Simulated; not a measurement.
Start of a relaxation of Pb-slab on PtS2 (a run towards one local minimum of the spacing) (PtS2 octahedral (1T); facing atoms over hollows or bridges; layers strained to one cell):

```xyz
7
Lattice="3.5413 0.0000 0.0000 -1.7707 3.0669 0.0000 0.0000 0.0000 31.9510" Properties=species:S:1:pos:R:3 pbc="T T T"
S      1.7707     1.0223     9.0000
Pt     0.0000     0.0000    10.2300
S      0.0000     2.0446    11.4600
Pb     1.7707     1.0223    14.3600
Pb     0.0000     0.0000    17.2237
Pb     0.0000     2.0446    20.0873
Pb     1.7707     1.0223    22.9510
```

These are PBE+D3(BJ) (plane waves to 420 eV, PAW) values and carry that method's errors. Spin–orbit coupling is left out. Its k-point mesh 15×15×1, Fermi–Dirac width 0.05 eV. A dipole correction is on.

Held fixed: the whole cell; x and y of atoms 6, 7 are held; free forces relaxed under 0.012 eV/Å.

Problem. What does it relax into, and how much energy is released?

Solution. The energy falls by 0.018 eV, and the end has space group P3m1, which the start had and the run cannot lower; the largest move of an atom within the cell is 0.138 Å (Pb7).

```xyz
7
Lattice="3.5413 0.0000 0.0000 -1.7707 3.0669 0.0000 0.0000 0.0000 31.9510" Properties=species:S:1:pos:R:3 pbc="T T T"
S      1.7707     1.0223     9.0792
Pt     0.0000     0.0000    10.3256
S      0.0000     2.0446    11.5818
Pb     1.7707     1.0223    14.3351
Pb     0.0000     0.0000    17.1444
Pb     0.0000     2.0446    20.0328
Pb     1.7707     1.0223    22.8130
```
